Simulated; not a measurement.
Level of theory: PBE (plane waves to 420 eV, PAW).

Plane-averaged electrostatic potential energy along the normal, in eV from the Fermi level, for the (111) surface of TaP in its 1x1 cell (cut with top plane P + Ta, bottom plane P + Ta), outermost plane spacing 0.19 Å in the ideal cut:

| z (Å) | V (eV) |
|---|---|
| 3.72 | 4.32 |
| 4.01 | 4.32 |
| 4.30 | 4.32 |
| 4.58 | 4.32 |
| 4.87 | 4.32 |
| 5.16 | 4.32 |
| 5.44 | 4.31 |
| 5.73 | 4.30 |
| 6.02 | 4.27 |
| 6.30 | 4.21 |
| 6.59 | 4.09 |
| 6.88 | 3.81 |
| 7.16 | 3.20 |
| 7.45 | 1.90 |
| 7.73 | -0.15 |
| 8.02 | -2.70 |
| 8.31 | -5.54 |
| 8.59 | -7.90 |
| 8.88 | -9.55 |
| 9.17 | -10.22 |
| 9.45 | -10.14 |
| 9.74 | -9.60 |
| 10.03 | -9.31 |
| 10.31 | -9.59 |
| 10.60 | -10.14 |
| 10.89 | -10.60 |
| 11.17 | -10.56 |
| 11.46 | -10.16 |
| 11.74 | -9.78 |
| 12.03 | -9.50 |
| 12.32 | -9.36 |
| 12.60 | -9.47 |
| 12.89 | -9.72 |
| 13.18 | -10.11 |
| 13.46 | -10.29 |
| 13.75 | -10.25 |
| 14.04 | -10.00 |
| 14.32 | -9.73 |
| 14.61 | -9.54 |
| 14.90 | -9.60 |
| 15.18 | -9.80 |
| 15.47 | -10.04 |
| 15.76 | -10.16 |
| 16.04 | -10.09 |
| 16.33 | -9.94 |
| 16.61 | -9.65 |
| 16.90 | -9.32 |
| 17.19 | -9.62 |
| 17.47 | -10.06 |
| 17.76 | -10.72 |
| 18.05 | -10.78 |
| 18.33 | -10.45 |
| 18.62 | -9.78 |
| 18.91 | -8.56 |
| 19.19 | -6.41 |
| 19.48 | -3.40 |
| 19.77 | -0.49 |
| 20.05 | 1.72 |
| 20.34 | 2.88 |
| 20.62 | 3.42 |
| 20.91 | 3.68 |
| 21.20 | 3.80 |
| 21.48 | 3.86 |
| 21.77 | 3.89 |
| 22.06 | 3.90 |
| 22.34 | 3.91 |
| 22.63 | 3.91 |
| 22.92 | 3.91 |
| 23.20 | 3.91 |
| 23.49 | 3.92 |
| 23.78 | 3.92 |

Model: 40-atom slab, P20Ta20, 11.2 Å thick at the start, 8x4x1 mesh, Fermi-Dirac 0.1 eV, dipole correction, all atoms relaxed; no symmetry held; no spin, no spin-orbit, no U.

Problem. The surface cell has an area of 54.97 Å². What dipole along the normal does the step between the two vacuum levels imply?

Solution. the top vacuum level lies 0.41 eV below the bottom one; p = −ε₀ A ΔV (ε₀ = 0.005526 e/(V·Å)) gives 0.12 e·Å a cell.
